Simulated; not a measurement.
**LaSb: response to strain**

Consider LaSb in the rock salt structure (space group Fm-3m, No. 225; a = 6.452 Å; relaxed with 0.1 eV smearing). Axes: x, y, z lie along the cube axes.

Strains are applied to the cell and any free atomic positions relax; under biaxial strain the out-of-plane vector relaxes too.

Computed with PBEsol (PAW; 420 eV plane waves; no spin-orbit coupling).

Notes on the quantities. pressure: mean of the normal stresses, compression positive; energy relative to the base: free energy F.

| case | pressure | shortest interatomic distance | energy relative to the base |
|---|---|---|---|
| base | 0.0 GPa | 3.226 Å | 0 meV/atom |
| biaxial strain −1.20 %, plane normal [110], relaxed out of plane | 0.9 GPa | 3.187 Å | +3.3 meV/atom |
| biaxial strain −0.87 %, plane normal [110], relaxed out of plane | 0.6 GPa | 3.198 Å | +1.7 meV/atom |
| biaxial strain +1.36 %, plane normal [110], relaxed out of plane | -0.9 GPa | 3.231 Å | +3.9 meV/atom |
| biaxial strain +0.60 %, plane normal [111], relaxed out of plane | -0.3 GPa | 3.232 Å | +0.6 meV/atom |
| isotropic strain −1.98 % | 3.9 GPa | 3.162 Å | +22 meV/atom |
| tensor shear ε_xy = −2.58 % | 0.0 GPa | 3.226 Å | +5.0 meV/atom |

A biaxial case was relaxed in a doubled cell and then solved in the primitive one. No phonon test of stability was made. The final runs are not spin-polarised.
